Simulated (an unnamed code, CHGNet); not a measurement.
For SiS₂ (Ibam, No. 72), the machine-learned potential CHGNet-r²SCAN (trained on r²SCAN data) gives:

| Quantity | Result |
|---|---|
| volume per atom | 26.11 Å³/atom |
| formation enthalpy | -0.749 eV/atom |

Task: What does r²SCAN-D4 (unnamed code, PAW) give for the same quantities?

Result: 
- equilibrium volume per atom: 24.60 Å³/atom (drops by 5.8 %)
- formation enthalpy: -0.753 eV/atom (moves by -0.004 eV/atom)

Changes are worked out from the printed values.

Unless a cell is named, each level is at its own relaxed cell (CHGNet-r²SCAN 26.11, r²SCAN-D4 24.60 Å³/atom).

The unnamed code's density-functional and Hartree–Fock values are scalar-relativistic unless marked +SOC, with PAW data made under PBE.
